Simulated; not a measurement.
In2S3 (R-3c, No. 167, 10 atoms in the cell; start mp-22375; a measured phase of this formula has another space group), treated with dielectric-dependent PBEsol hybrid (plane waves, PAW).

Settings: plane-wave cutoff 460 eV, 4×4×4 k mesh, Fermi–Dirac smearing 0.01 eV, exact-exchange fraction 0.105 as found, scalar-relativistic PAW data made under PBE.

Cell (relaxed with PBEsol):

Space group R-3c, hexagonal axes (No. 167); a = b = 6.573 Å, c = 17.607 Å, α = β = 90.00°, γ = 120.00°

| atom | site | symmetry | x | y | z |
|---|---|---|---|---|---|
| In | 12c | 3. | 0.0000 | 0.0000 | 0.1447 |
| S | 18e | .2 | 0.2972 | 0.2972 | 0.7500 |
(The calculation used a cell of 10 atoms; values per cell refer to that cell.)

### Question
Estimate the band gap and smallest direct gap on the k points sampled that the calculation returns.

### Answer

- band gap: 1.08 eV
- smallest direct gap on the k points sampled: 1.32 eV

Note: cell and atoms aren't relaxed at this level (pressure -0.8 GPa).

Spin–orbit coupling is not included.

Cost on a shared machine: roughly 13 core-minutes.

A start named mp-… is a Materials Project structure, which need not be a measured phase.

The program is a quantum-chemistry and plane-wave code.
